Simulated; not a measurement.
## Response to strain in Mg2Si

The reference is Mg2Si (space group Fm-3m, No. 225).

```yaml
crystal:
  lattice:
    - [0.00000, 3.16274, 3.16274]
    - [3.16274, 0.00000, 3.16274]
    - [3.16274, 3.16274, 0.00000]
  atoms:
    - { symbol: Si, position: [0.00000, 0.00000, 0.00000] }
    - { symbol: Mg, position: [0.25000, 0.25000, 0.25000] }
    - { symbol: Mg, position: [0.75000, 0.75000, 0.75000] }
```

Cartesian axes are those of the cell as printed.

Strains are applied to the cell and any free atomic positions relax; under biaxial strain the out-of-plane vector relaxes too; under stress the whole cell relaxes.

Levels (PAW, earlier PAW set): PBEsol (420 eV, no spin-orbit coupling); r2SCAN (500 eV, no SOC); PBEsol+SOC (420 eV, noncollinear with spin-orbit coupling); HSE06 (420 eV, no SOC); HSE06+SOC (420 eV, spin-orbit coupling included).

Band gaps by level, all at the geometries relaxed with PBEsol:

```tsv
case	PBEsol	r2SCAN	HSE06	PBEsol+SOC	HSE06+SOC
base	0.12 eV	0.44 eV	0.56 eV	0.11 eV	0.55 eV
biaxial strain −3.77 %, plane normal [111], relaxed out of plane	zero	0.12 eV	–	zero	–
biaxial strain −0.74 %, plane normal [111], relaxed out of plane	0.08 eV	0.40 eV	0.52 eV	0.07 eV	0.50 eV
biaxial strain −0.73 %, plane normal [111], relaxed out of plane	0.08 eV	0.40 eV	0.52 eV	0.07 eV	0.51 eV
isotropic strain +5.53 %	0.19 eV	0.53 eV	0.59 eV	0.17 eV	0.58 eV
uniaxial stress, 2 GPa tension along x	0.07 eV	0.39 eV	0.50 eV	0.06 eV	0.49 eV
```

Single points use the geometry relaxed with PBEsol. HSE06 was sampled on its mesh, a few special points and the semilocal edge points, so its gap is an upper bound. Differences between runs with and without spin-orbit coupling are approximate. Stability under load was not tested beyond the relaxation. The runs without spin-orbit coupling are not spin-polarised. The zero or small gap of Mg2Si can change with the level of theory.
